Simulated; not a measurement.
For MgO₂H₂ (P-3m1, No. 164), PBEsol (PAW) gives:

| Property | Value |
|---|---|
| lattice parameter a | 3.150 Å |
| c axis length | 4.580 Å |
| cohesive energy | 4.42 eV/atom |

Problem. What does PBE0 (plane waves, PAW) give for the same quantities?

Solution. 
- lattice constant a: 3.150 Å (is nearly the same)
- lattice parameter c: 4.774 Å (goes up by 4.2 %)
- cohesive energy: 4.09 eV/atom (decreases by 0.33 eV/atom)

Changes are worked out from the printed values.

Unless a cell is named, each level is at its own relaxed cell (PBEsol 7.87, PBE0 8.20 Å³/atom).

The program's density-functional and Hartree–Fock values are scalar-relativistic unless marked +SOC, with PAW data made under PBE.
